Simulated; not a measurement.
Subject: the energy of one form of C over another. The value is E(A) − E(B), in meV per atom.

A: C (I4₁/amd), 4 atoms in the cell; this is a structure built by hand that this text hasn't matched to a measured one, k-point mesh 14×14×14 on the run's own vectors.
```xyz
4
Lattice="0.0000 -2.5356 0.0000 2.5356 0.0000 0.0000 -1.2678 1.2678 4.3228" Properties=species:S:1:pos:R:3 pbc="T T T"
C      1.2678     0.0000     1.4165
C      0.0000     0.0000     3.5779
C      1.2678    -1.2678     0.7449
C      1.2678     0.0000     2.9063
```

B: C (graphite, P6₃/mmc), 4 atoms in the cell, k-point mesh 18×18×6 on the run's own vectors.
```yaml
crystal:
  lattice:
    - [2.46501, 0.00000, 0.00000]
    - [-1.23251, 2.13476, 0.00000]
    - [0.00000, 0.00000, 6.74110]
  atoms:
    - { symbol: C, position: [0.00000, 0.00000, 0.25000] }
    - { symbol: C, position: [0.00000, 0.00000, 0.75000] }
    - { symbol: C, position: [0.33333, 0.66667, 0.25000] }
    - { symbol: C, position: [0.66667, 0.33333, 0.75000] }
```

Computed with an electronic-structure code (plane waves, PAW), its PAW set soft_1, cutoff 420 eV, 500 eV for r2SCAN. The structures are at rest with PBE+D3(BJ); other levels are single points on them. Neutral cells; Fermi-Dirac smearing of at most 0.05 eV in the solids, energies taken to zero width. The lattices are those relaxed with PBE+D3(BJ), so at other levels the solids can be strained, which adds to the spread. A dispersion term (D3(BJ), or D4 for r2SCAN) was computed beside these levels and is taken off wherever the name lacks it. Space groups of crystals are read within 0.01 Å. No zero-point or thermal terms. No phonons were computed, so the higher form may be unstable once its symmetry is let go.

### Question
Estimate the value that r2SCAN returns for this input.

### Answer
604 meV/atom for A less B, so C (graphite, P6₃/mmc) (B) lies lower.

### Question
What do the other levels give, and how wide is the spread?

### Answer
| Method | value (meV/atom) | less r2SCAN |
|---|---|---|
| PBE+D3(BJ) | 531 | -73 |
| r2SCAN+D4 | 586 | -18 |

The levels shown span 73 meV/atom, from PBE+D3(BJ) (531) to r2SCAN (604).

The program is a quantum-chemistry and plane-wave code.
